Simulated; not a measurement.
## MoS2, response to strain

Take MoS$_{2}$ (space group P6_3/mmc, No. 194; a = 3.1090 Å, c = 11.7090 Å; layered, stacked along the Cartesian z axis) as the base. Axes: x lies along a and z along c of the hexagonal cell.

Strains are applied to the cell and any free atomic positions relax; under biaxial strain the out-of-plane vector relaxes too.

All numbers come from Kohn–Sham DFT with the PBEsol-D3(BJ) functional, run with PAW and 420 eV plane waves, no SOC.

Notes on the quantities. pressure: mean of the normal stresses, compression positive.

```csv
variant,pressure,ratio −ε⊥/ε∥
base,0.00 GPa,–
"biaxial strain +0.60 %, plane normal [001], relaxed out of plane",-1.21 GPa,–
"biaxial strain +1.20 %, plane normal [001], relaxed out of plane",-2.37 GPa,0.34
"biaxial strain +1.80 %, plane normal [001], relaxed out of plane",-3.48 GPa,0.33
"biaxial strain +2.40 %, plane normal [001], relaxed out of plane",[?],0.33
"biaxial strain +3.00 %, plane normal [001], relaxed out of plane",-5.54 GPa,0.33
```

Question: What belongs in the blanks?

Answer: 
- biaxial strain +2.40 %, plane normal [001], relaxed out of plane, pressure: -4.53 GPa

Stability against distortions was not tested.
